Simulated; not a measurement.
The structure below was relaxed with r2SCAN/PAW, without spin-orbit coupling.

```yaml
crystal:
  lattice:
    - [0.00000, 2.29307, 2.29307]
    - [2.29307, 0.00000, 2.29307]
    - [2.29307, 2.29307, 0.00000]
  atoms:
    - { symbol: N, position: [0.00000, 0.00000, 0.00000] }
    - { symbol: Zr, position: [0.50000, 0.50000, 0.50000] }
```

Question: Find the space group and the Wyckoff positions.

Answer: Space group Fm-3m (No. 225); a = b = c = 4.586 Å, α = β = γ = 90.00°

```json
[
 {"atom": "N", "site": "4a", "symmetry": "m-3m", "x": "0.0000", "y": "0.0000", "z": "0.0000"},
 {"atom": "Zr", "site": "4b", "symmetry": "m-3m", "x": "0.5000", "y": "0.5000", "z": "0.5000"}
]
```

Question: Describe the coordination.

Answer: The crystal has 8 atoms in its conventional cell. Lattice parameters: a = 4.5861 Å, b = 4.5861 Å, c = 4.5861 Å, α = 90.00°, β = 90.00°, γ = 90.00°. N sees 6 Zr at 2.293 Å (octahedral). Zr has 6 N at 2.293 Å (octahedral). (Neighbours: up to the widest gap in distance over summed covalent radii, below 1.35, at either atom; cation-cation and far metal-metal contacts left out.)

No phonon test of stability was made. The final runs are not spin-polarised. An odd electron count without spin: ZrN. The cell was made from YN by this change: Y → Zr.
